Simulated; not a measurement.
A (6,6) HfO2 nanotube, off equilibrium:

```yaml
crystal:
  lattice:
    - [24.00000, 0.00000, 0.00000]
    - [0.00000, 24.00000, 0.00000]
    - [0.00000, 0.00000, 3.25000]
  atoms:
    - { symbol: O, position: [0.76992, 0.54759, 0.50000] }
    - { symbol: O, position: [0.66339, 0.55947, 0.00000] }
    - { symbol: Hf, position: [0.72398, 0.50000, 0.00000] }
    - { symbol: O, position: [0.61176, 0.63320, 0.50000] }
    - { symbol: Hf, position: [0.69397, 0.61199, 0.50000] }
    - { symbol: O, position: [0.70996, 0.67617, 0.00000] }
    - { symbol: O, position: [0.59374, 0.75755, 0.50000] }
    - { symbol: O, position: [0.53019, 0.67123, 0.00000] }
    - { symbol: Hf, position: [0.61199, 0.69397, 0.00000] }
    - { symbol: O, position: [0.44053, 0.66339, 0.50000] }
    - { symbol: Hf, position: [0.50000, 0.72398, 0.50000] }
    - { symbol: O, position: [0.45241, 0.76992, 0.00000] }
    - { symbol: O, position: [0.32382, 0.70996, 0.50000] }
    - { symbol: O, position: [0.36680, 0.61176, 0.00000] }
    - { symbol: Hf, position: [0.38801, 0.69397, 0.00000] }
    - { symbol: O, position: [0.32877, 0.53019, 0.50000] }
    - { symbol: Hf, position: [0.30603, 0.61199, 0.50000] }
    - { symbol: O, position: [0.24245, 0.59374, 0.00000] }
    - { symbol: O, position: [0.23008, 0.45241, 0.50000] }
    - { symbol: O, position: [0.33661, 0.44053, 0.00000] }
    - { symbol: Hf, position: [0.27602, 0.50000, 0.00000] }
    - { symbol: O, position: [0.38823, 0.36680, 0.50000] }
    - { symbol: Hf, position: [0.30603, 0.38801, 0.50000] }
    - { symbol: O, position: [0.29004, 0.32382, 0.00000] }
    - { symbol: O, position: [0.40626, 0.24245, 0.50000] }
    - { symbol: O, position: [0.46981, 0.32877, 0.00000] }
    - { symbol: Hf, position: [0.38801, 0.30603, 0.00000] }
    - { symbol: O, position: [0.55947, 0.33661, 0.50000] }
    - { symbol: Hf, position: [0.50000, 0.27602, 0.50000] }
    - { symbol: O, position: [0.54759, 0.23008, 0.00000] }
    - { symbol: O, position: [0.67617, 0.29004, 0.50000] }
    - { symbol: O, position: [0.63320, 0.38823, 0.00000] }
    - { symbol: Hf, position: [0.61199, 0.30603, 0.00000] }
    - { symbol: O, position: [0.67123, 0.46981, 0.50000] }
    - { symbol: Hf, position: [0.69397, 0.38801, 0.50000] }
    - { symbol: O, position: [0.75755, 0.40626, 0.00000] }
```

The numbers are results of PBE (plane waves to 420 eV, PAW), not measurements. Mesh 1×1×10. No spin polarisation, so a magnetic state wasn't tested. It repeats along c; a and b span vacuum. A hypothetical model, rolled from the flat sheet. Values not marked SOC lack spin–orbit coupling. Fermi–Dirac width 0.02 eV.

Q: What forces act on the atoms (eV/Å, in the order given)?

A: 
```tsv
atom	Fx	Fy	Fz
O1	-3.777	-1.054	0.000
O2	2.667	1.129	0.000
Hf3	0.825	0.351	0.000
O4	1.745	2.311	0.000
Hf5	0.539	0.717	0.000
O6	-2.745	-2.801	0.000
O7	-0.976	-3.798	0.000
O8	0.356	2.874	0.000
Hf9	0.108	0.890	0.000
O10	-1.129	2.667	0.000
Hf11	-0.351	0.825	0.000
O12	1.054	-3.777	0.000
O13	2.801	-2.745	0.000
O14	-2.311	1.745	0.000
Hf15	-0.717	0.539	0.000
O16	-2.874	0.356	0.000
Hf17	-0.890	0.108	0.000
O18	3.798	-0.976	0.000
O19	3.777	1.054	0.000
O20	-2.667	-1.129	0.000
Hf21	-0.825	-0.351	0.000
O22	-1.745	-2.311	0.000
Hf23	-0.539	-0.717	0.000
O24	2.745	2.801	0.000
O25	0.976	3.798	0.000
O26	-0.356	-2.874	0.000
Hf27	-0.108	-0.890	0.000
O28	1.129	-2.667	0.000
Hf29	0.351	-0.825	0.000
O30	-1.054	3.777	0.000
O31	-2.801	2.745	0.000
O32	2.311	-1.745	0.000
Hf33	0.717	-0.539	0.000
O34	2.874	-0.356	0.000
Hf35	0.890	-0.108	0.000
O36	-3.798	0.976	0.000
```
